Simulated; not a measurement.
## BaTiO3 under a change: tensor shear ε_xy = +1.00 %

Consider BaTiO₃ in the cubic perovskite structure (space group Pm-3m, No. 221; a = 4.019 Å). Axes: x, y, z lie along the cube axes.

One thing is altered: tensor shear ε_xy = +1.00 % (engineering shear γ = 0.0200); the atoms relax in the strained cell.

All numbers come from PBE, PAW, 420 eV (spin-orbit coupling left out). Settings: 8×8×8 k-points, 0.05 eV Fermi–Dirac smearing.

```json
[
 {"quantity": "volume per atom", "base": "12.99 Å³", "changed": "12.98 Å³", "shift": "-0.001 Å³"},
 {"quantity": "shortest interatomic distance", "base": "2.010 Å", "changed": "2.010 Å", "shift": "0.000 Å"},
 {"quantity": "energy relative to the base (free energy F)", "base": "0 meV/atom", "changed": "+1.9 meV/atom", "shift": "+1.9 meV/atom"},
 {"quantity": "band gap", "base": "1.78 eV", "changed": "1.73 eV", "shift": "-0.05 eV"},
 {"quantity": "gap character", "base": "–", "changed": "indirect, T → Γ", "shift": "–"},
 {"quantity": "smallest direct gap", "base": "1.90 eV", "changed": "1.81 eV", "shift": "-0.09 eV"},
 {"quantity": "stress (xx, yy, zz, yz, xz, xy; compression positive)", "base": "–", "changed": "(0.05, 0.05, 0.02, 0.00, 0.00, -2.39) GPa", "shift": "–"}
]
```

No phonon test of stability was made. The final runs are not spin-polarised. Many cubic perovskites are stable only at high temperature; tilts and polar distortions were not tested. This is not the structure that BaTiO3 has at room temperature and ambient pressure. k-point labels follow each cell's own Brillouin zone.
